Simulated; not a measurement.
Input and output of a self-consistent single point for ZrO2 (I4mm, 3 atoms in the cell) (unnamed code).

Method of the run: PBE (plane waves, PAW; the unnamed code).

```yaml
crystal:
  lattice:
    - [0.00000, 2.55773, 2.55773]
    - [2.55773, 0.00000, 2.55773]
    - [2.55773, 2.55773, 0.00000]
  atoms:
    - { symbol: Zr, position: [0.00977, 0.00977, 0.99023] }
    - { symbol: O, position: [0.25000, 0.25000, 0.25000] }
    - { symbol: O, position: [0.75000, 0.75000, 0.75000] }
```

Reference input (self-consistent single point, DFT, PBE, plane waves, default PAW files): basis.ecutwfc = 420 eV; kpoints.mp_grid.grid = 8 8 8; hamiltonian.xc = pbe; hamiltonian.pseudopotentials = {kind: paw} (the program's default PAW files); scf.occupations.method = fermi_dirac; scf.occupations.width = 0.01 eV. This run's input differs from it in these lines:

Unnamed-code input:
```diff
@@ -13,3 +13,3 @@
 kpoints:
-  mp_grid: { grid: [8, 8, 8] }
+  mp_grid: { grid: [4, 4, 4], shift: [0.5, 0.5, 0.5] }
 hamiltonian:
```

The program printed (abridged):

```
SCF iter   1: F=—  HF=-5323.815833 eV  |F-HF|=—  |Δ(HF+E_count)|=         —  Δρ=2.18e-3  dr2=1.04e-3  ethr=1.77e-3  ⟨swp⟩=6.0  Hψ=1554  notcnv=0
all-band conjugate gradients solve this SCF's bands
preconditioner: auto → none
SCF iter   2: F=—  HF=-5323.815601 eV  |F-HF|=—  |Δ(HF+E_count)|=   2.32e-4  Δρ=1.48e-3  dr2=5.79e-4  ethr=4.34e-6  ⟨swp⟩=2.0  Hψ=799  notcnv=0
SCF iter   3: F=—  HF=-5323.815489 eV  |F-HF|=—  |Δ(HF+E_count)|=   1.12e-4  Δρ=5.92e-4  dr2=2.12e-5  ethr=2.41e-6  ⟨swp⟩=2.0  Hψ=521  notcnv=0
SCF iter   4: F=—  HF=-5323.815606 eV  |F-HF|=—  |Δ(HF+E_count)|=   1.18e-4  Δρ=1.68e-4  dr2=1.79e-6  ethr=8.85e-8  ⟨swp⟩=2.0  Hψ=535  notcnv=0
iter 5 did not close the SCF: its close was put off for the readings that it lacked (scf_convergence_deferred on its scf_iter line)
SCF iter   5: F=-5323.815614 eV  HF=-5323.815614 eV  |F-HF|=8.11e-8  |Δ(HF+E_count)|=   7.42e-6  Δρ=1.62e-5  dr2=2.41e-8  ethr=7.44e-9  ⟨swp⟩=2.0  Hψ=563  notcnv=0
SCF iter   6: F=-5323.815614 eV  HF=-5323.815614 eV  |F-HF|=3.21e-9  |Δ(HF+E_count)|=   8.91e-8  Δρ=4.62e-6  dr2=1.47e-9  ethr=1.00e-10  ⟨swp⟩=2.0  Hψ=1090  notcnv=0
SCF 1 converged in 6 iterations: F = -5323.815614 eV  dr2 = 1.47e-9
Free energy (F): -5323.815614 eV
Internal energy: -5323.815614 eV  (E = F + TS)
E sigma→0 (E₀):  -5323.815614 eV
Fermi energy:    13.543997 eV
--- Forces (eV/Å), atoms counted from 1 ---
  atom   1  Zr     0.00052633     0.00052633    -0.21695210
  atom   2  O      0.00092996     0.00092996     0.10967595
  atom   3  O     -0.00145662    -0.00145662     0.10728316
--- Stress (GPa, compression-positive) ---
        0.311197      -0.015504      -0.015472
       -0.015504       0.311197      -0.015472
       -0.015472      -0.015472       0.302177
  P = ⅓ Tr σ = 0.3082 GPa (3.082 kbar)
  The stress holds the Pulay correction. Without it, at fixed plane waves, as pw.x and ABINIT print it: P = -0.3736 GPa
```

The run converged in 6 iterations. Against the reference run the free energy stays essentially unchanged (within 1 meV/atom), the pressure stays at 0.31 GPa, the largest force hardly changes (0.216 to 0.217 eV/Å) and the gap on the mesh goes from 3.310 to 3.932 eV.

The starting cell has typed, rounded lattice constants, without a prior relaxation at this level. Its lattice was rescaled by up to half a per cent. The cell is cubic fluorite ZrO2 with the Zr atom moved a little off its site on purpose, which lowers the symmetry to I4mm. The unnamed code's pressure includes its estimate of the finite-basis (Pulay) stress. Without the estimate this run gives -0.37 GPa. Another mesh or the band path of this cell gives a smaller gap, so this value is not converged in the mesh.

The mesh has a lower symmetry than the crystal, so small forces and shears that the space group forbids can appear.

The shifted mesh also leaves out Γ, where the reference run has a lower conduction level, so the wider gap is an effect of sampling and not a change in the material.
